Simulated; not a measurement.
## The (110) surface of bcc Ta in its 1x1 cell, outermost plane spacing 2.35 Å in the ideal cut

Computed with PBE (plane waves to 420 eV, PAW).

Set-up: 3 atoms, 4.7 Å thick at the start (thin: gaps and levels are the slab's own); mesh 14x14x1; 0.1 eV smearing; dipole correction on; all atoms relaxed; symmetry of the start imposed; no spin, no spin-orbit, no U.

The surface energy (mean of both faces) is 2.39 J/m^2. The surface energy before relaxation comes out as 2.43 J/m² and the work function of the top face is 4.76 eV. The energy released by relaxation is 0.039 eV and the cost comes out as very roughly 70 core-seconds.
